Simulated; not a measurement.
zinc blende GaP, (001) cell, strained to GaP -1.0% (held in plane at the lattice of GaP strained by -1 %): strain -0.99 and -0.99 % in plane, +0.79 % along the normal after relaxing.

```xyz
4
Lattice="3.8550 0.0000 0.0000 0.0000 3.8550 0.0000 0.0000 0.0000 5.5496" Properties=species:S:1:pos:R:3 pbc="T T T"
Ga     0.0000     0.0000     0.0000
P      1.9275     0.0000     1.3874
Ga     1.9275     1.9275     2.7748
P      0.0000     1.9275     4.1622
```

Values marked by level come from PBE (plane waves to 420 eV, PAW); r2SCAN (plane waves to 500 eV, PAW); PBE with spin-orbit coupling (plane waves to 420 eV, PAW); HSE06 (plane waves to 420 eV, PAW); HSE06 with spin-orbit coupling (plane waves to 420 eV, PAW). Geometries and values that name no level are of the first. Values not marked SOC have no spin–orbit coupling; PBE gaps are too small against experiment. Its k-point mesh 8×8×6, Fermi–Dirac width 0.01 eV. HSE06 ran on meshes of its own (5×5×4, 4×4×3); its edges and gaps are taken over the mesh and over extra points off it, mostly where PBE has its edges.

All levels ran on one geometry.

```
level       mesh  gap (eV)  valence edge over the mean potential (eV)  conduction edge (eV)
---------  -----  --------  -----------------------------------------  --------------------
PBE        8×8×6      1.54                                       3.50                  5.04
r2SCAN     8×8×6      1.78                                       3.32                  5.10
HSE06      5×5×4      2.21                                       3.07                  5.27
PBE+SOC    8×8×6      1.51                                       3.53                  5.04
HSE06+SOC  4×4×3      2.18                                       3.10                  5.28
```
